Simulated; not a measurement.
## ZnO: response to strain

Consider ZnO in the wurtzite structure (space group P6_3mc, No. 186; a = 3.1869 Å, c = 5.1526 Å). Axes: x lies along a and z along c of the hexagonal cell.

Strains are applied to the cell and any free atomic positions relax.

All numbers come from plane-wave PAW DFT at the LDA level (unnamed code 420 eV), no spin-orbit coupling.

Notes on the quantities. pressure: mean of the normal stresses, compression positive.

| variant | pressure | band gap | shortest interatomic distance |
|---|---|---|---|
| base | 0.00 GPa | 0.80 eV | 1.944 Å |
| uniaxial strain ε_xx = +0.60 % | -0.95 GPa | [?] | 1.948 Å |
| uniaxial strain ε_xx = +1.20 % | -1.89 GPa | 0.78 eV | 1.952 Å |
| uniaxial strain ε_xx = +1.80 % | -2.80 GPa | [?] | 1.956 Å |
| uniaxial strain ε_xx = +2.40 % | [?] | 0.75 eV | 1.960 Å |
| uniaxial strain ε_xx = +3.00 % | -4.55 GPa | 0.74 eV | 1.964 Å |

Problem. Some entries are withheld; estimate them.

Solution. 
- uniaxial strain ε_xx = +0.60 %, band gap: 0.79 eV
- uniaxial strain ε_xx = +1.80 %, band gap: 0.76 eV
- uniaxial strain ε_xx = +2.40 %, pressure: -3.68 GPa

No phonon test of stability was made.
